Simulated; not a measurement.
Li: response to strain

Take Li in the bcc (W type) structure (space group Im-3m, No. 229; a = 3.4352 Å; relaxed with 0.1 eV smearing) as the base. Axes: x, y, z lie along the cube axes.

Strains are applied to the cell and any free atomic positions relax.

Computed with PBE, PAW, 420 eV (no spin-orbit coupling).

Notes on the quantities. energy relative to the base: free energy F.

```csv
change,energy relative to the base,volume per atom
base,0 meV/atom,20.27 Å³
tensor shear ε_xy = +2.00 %,___,20.26 Å³
tensor shear ε_xy = +1.14 %,___,20.27 Å³
tensor shear ε_xy = +1.71 %,___,20.26 Å³
tensor shear ε_xy = +0.57 %,+0.1 meV/atom,20.27 Å³
tensor shear ε_xy = +0.29 %,0.0 meV/atom,20.27 Å³
tensor shear ε_xy = +1.43 %,+0.6 meV/atom,20.26 Å³
tensor shear ε_xy = +0.86 %,+0.2 meV/atom,20.27 Å³
```

**Question.** Complete the table.

**Answer.** 
- tensor shear ε_xy = +2.00 %, energy relative to the base: +1.1 meV/atom
- tensor shear ε_xy = +1.14 %, energy relative to the base: +0.4 meV/atom
- tensor shear ε_xy = +1.71 %, energy relative to the base: +0.8 meV/atom

No phonon test of stability was made.
